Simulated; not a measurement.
H on the 1x1 (0001) surface of hexagonal WC (cut with top plane W), one in a 1x1 cell, energies for each (7.4 Å²). Energies are against ½ H2(g), without zero-point or thermal terms; each row is named by its start.

All values below come from PBE (plane waves to 420 eV, PAW).

Model: 8-atom slab, 8.4 Å thick at the start under the adsorbate (thin: gaps and levels are the slab's own), 12x12x1 mesh, Fermi-Dirac 0.1 eV, dipole correction, 3 atoms held, the rest relaxed; each run with such symmetry as its start has; no spin, no spin-orbit, no U, no dispersion correction.

A negative adsorption energy means that the adsorbate is more stable on the surface than in its reference. Heights count from the host atoms within 0.3 Å of the top one.

| starting site | E_ads (eV) | height (Å) | nearest host atom (Å) | bonded to | Δ work function (eV) | lateral drift (Å) |
|---|---|---|---|---|---|---|
| top W | 0.48 | 1.75 | W 1.75 | W | 2.39 | 0.0 |
| over C at depth 1.4 Å | -0.45 | 1.09 | W 2.01 | 3 W | -0.84 | 0.0 |
| hollow W-W-W | -0.67 | 1.07 | W 2.00 | 3 W | -0.67 | 0.0 |
| bridge W-W (span 2.9 Å) | -0.67 | 1.07 | W 1.99 | 3 W | -0.67 | 0.9 |
